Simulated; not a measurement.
Step 1 of the relaxation of Sr vacancy + F on the O site + F on the O site in rock-salt SrO, charge 0: positions (Å) and forces (eV/Å). Computed with PBE, PAW (plane waves to 420 eV). 2×2×2 shifted k-points, no spin polarisation. The relaxation began from host sites, with small random moves.

```
63
Lattice="10.3905 0.0000 0.0000 0.0000 10.3905 0.0000 0.0000 0.0000 10.3905" Properties=species:S:1:pos:R:3:forces:R:3 pbc="T T T"
Sr     0.0207     2.5702     2.5485   -0.1964    0.4495    0.5245
Sr     2.5909    -0.0514     2.6278    0.5451    0.1162   -1.0865
Sr     2.5468     2.6155    -0.0265    0.8708   -1.0771    0.0753
F     -0.0210     0.0232     2.6488    0.0502    0.1015    0.4628
F      0.0010     2.5516    -0.0385   -0.0418    0.7129    0.3603
O      2.5570     0.0170     0.0407    1.2080    0.3118    0.2627
O      2.5711     2.6457     2.5733   -0.4078   -0.2127    0.0291
Sr     0.0051    -0.0008     5.1879   -0.0620    0.0713    1.4762
Sr     0.0146     2.5979     7.8511   -0.1165   -1.0235   -0.7741
Sr     2.5918    -0.0040     7.7984   -0.6536   -0.1361    0.8301
Sr     2.5934     2.6010     5.2025    0.0826   -0.0136    0.0901
O      0.0243     0.0485     7.7673   -0.1139    0.1331   -1.5797
O     -0.0004     2.5893     5.1987    0.0331   -0.0607   -0.4617
O      2.6027    -0.0073     5.1969   -0.1999    0.0644   -0.3525
O      2.5931     2.5991     7.7852   -0.1072    0.2698    0.0986
Sr     0.0005     5.1875    -0.0045   -0.1667    1.4777    0.0325
Sr    -0.0469     7.8200     2.6234    0.2413   -0.5235   -1.1475
Sr     2.5979     5.2042     2.5969    0.0643    0.1650   -0.0077
Sr     2.5908     7.7877     0.0027   -0.7230    0.8837   -0.1042
O     -0.0046     5.1984     2.5906    0.0347   -0.3960   -0.0629
O     -0.0346     7.7555     0.0317    0.1091   -1.5947    0.2128
O      2.6018     5.2013    -0.0052   -0.2145   -0.3843    0.0172
O      2.6050     7.7978     2.5961   -0.1805    0.0686    0.2870
Sr     0.0086     5.1963     5.1976   -0.0442   -0.0315    0.0421
Sr    -0.0055     7.8000     7.7931    0.0221    0.8404    0.9469
Sr     2.5909     5.1912     7.7973    0.1428    0.2590   -0.0674
Sr     2.5985     7.7874     5.2023    0.0956   -0.0255    0.1804
O     -0.0050     5.1967     7.8002    0.0744   -0.3010    0.0705
O     -0.0028     7.7908     5.1869   -0.0203    0.1022   -0.2675
O      2.5917     5.1897     5.1915   -0.0233   -0.0282   -0.0116
O      2.6057     7.7926     7.7890    0.0556   -0.2278   -0.1943
Sr     5.1991     0.0001     0.0081   -0.1675   -0.0613   -0.0821
Sr     5.1991     2.6057     2.5969   -0.0103   -0.1120   -0.1448
Sr     7.7811    -0.0569     2.5828   -0.4937    0.2731   -0.7601
Sr     7.7892     2.5657    -0.0507   -0.5290   -0.6660    0.2231
O      5.1944    -0.0024     2.6063   -0.0368    0.0170    0.1972
O      5.2035     2.5992     0.0032   -0.0649    0.1888   -0.0298
O      7.7771    -0.0071     0.0575   -1.0706    0.3501    0.1381
O      7.7741     2.6453     2.5663    0.5166   -0.2495    0.0520
Sr     5.1897    -0.0046     5.1898    0.0690   -0.0072    0.1623
Sr     5.1899     2.5994     7.7859    0.0174   -0.1463    0.0696
Sr     7.7932    -0.0083     7.7893    0.6871   -0.1101    0.7428
Sr     7.7996     2.6036     5.1955   -0.0767   -0.0672    0.0823
O      5.2034     0.0023     7.7899    0.0074    0.0499   -0.1574
O      5.1976     2.5917     5.2016   -0.0373    0.0721   -0.0846
O      7.7864    -0.0010     5.1891    0.2073   -0.0020   -0.2851
O      7.7959     2.6001     7.8010    0.1076    0.1666    0.0046
Sr     5.1922     5.1881    -0.0046    0.0855    0.0963   -0.0192
Sr     5.1988     7.7848     2.5996   -0.0645    0.0404   -0.1561
Sr     7.7868     5.1967     2.6041   -0.0522    0.0210   -0.1408
Sr     7.7888     7.7854     0.0029    0.7041    0.7171   -0.1964
O      5.2004     5.2012     2.6020   -0.0543   -0.0457    0.0319
O      5.1910     7.7954     0.0075   -0.0330   -0.2212    0.0352
O      7.7975     5.2012    -0.0049    0.1446   -0.4091    0.0172
O      7.7856     7.7923     2.5924    0.1322    0.0793    0.3301
Sr     5.1893     5.2019     5.1941    0.0295   -0.0026    0.0737
Sr     5.2013     7.7924     7.7995   -0.0443    0.1129    0.1044
Sr     7.7979     5.1939     7.7855   -0.0999    0.1642    0.0646
Sr     7.7961     7.7848     5.1975   -0.1668    0.0153    0.2349
O      5.1992     5.1896     7.7870   -0.0454   -0.0408   -0.0157
O      5.1869     7.7961     5.1948    0.0431   -0.0675   -0.0583
O      7.8018     5.1948     5.1962    0.0174   -0.0150   -0.0445
O      7.7886     7.7851     7.7944   -0.0797   -0.1317   -0.2712
```

The cell's energy here lies 1.57 eV above the relaxed end, reached after 5 steps.
